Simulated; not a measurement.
Starting structure for the (110) surface of silicon, C on one of 2 surface atoms, no caps (bottom of the slab: built like the top, H on every dangling bond, free).

```
CELL_PARAMETERS angstrom
      3.86787     0.00000     0.00000
      0.00000     5.47000     0.00000
      0.00000     0.00000    31.00000
ATOMIC_POSITIONS crystal
  Si 0.00000 0.00000 0.30114
  Si 0.50000 0.75000 0.30114
  Si 0.50000 0.50000 0.36353
  Si 0.00000 0.25000 0.36353
  Si 0.00000 0.00000 0.42591
  Si 0.50000 0.75000 0.42591
  Si 0.50000 0.50000 0.48830
  Si 0.00000 0.25000 0.48830
  Si 0.00000 0.00000 0.55068
  Si 0.50000 0.75000 0.55068
  Si 0.50000 0.50000 0.61307
  Si 0.00000 0.25000 0.61307
  Si 0.00000 0.00000 0.67545
  Si 0.50000 0.75000 0.67545
  C  0.50000 0.50000 0.73784
  Si 0.00000 0.25000 0.73784
  H  0.00000 0.15621 0.26216
  H  0.50000 0.59379 0.26216
```

Level of theory: PBE (plane waves to 420 eV, PAW).

Slab: 18 atoms, 14.7 Å thick at the start with caps and adatoms; k 7x5x1, smearing 0.025 eV, dipole-corrected; 4 atoms held, the rest relaxed; held to the start's symmetry, so lower structures may exist; no spin (no spin-polarised run to compare, though such a face may carry moments), no spin-orbit, no U. Held atoms (counted from 1): 7, 8, 9, 10.

Q: Which atoms move most when this structure relaxes, how far, and what energy is gained?

A: the energy falls by 2.74 eV; 1 C–Si bonds formed. In PBE it lies 0.02 eV a 1x1 cell over the lowest computed structure of the same composition (C on one of 2 atoms under the surface, no caps). Moves over a fifth of the largest (Å, atoms counted from 1):

```
atom    Δx     Δy     Δz
----  ----  -----  -----
C15   0.00  -0.25  -0.77
Si16  0.00   0.50  -0.58
```

Path of the relaxation:

```
step  E − E_final (eV)  largest force component (eV/Å)
----  ----------------  ------------------------------
1                2.742                           3.192
2                1.593                           2.335
3                0.553                           1.460
4                0.194                           0.789
5                0.029                           0.256
6                0.014                           0.178
7                0.001                           0.064
8                0.000                           0.010
```
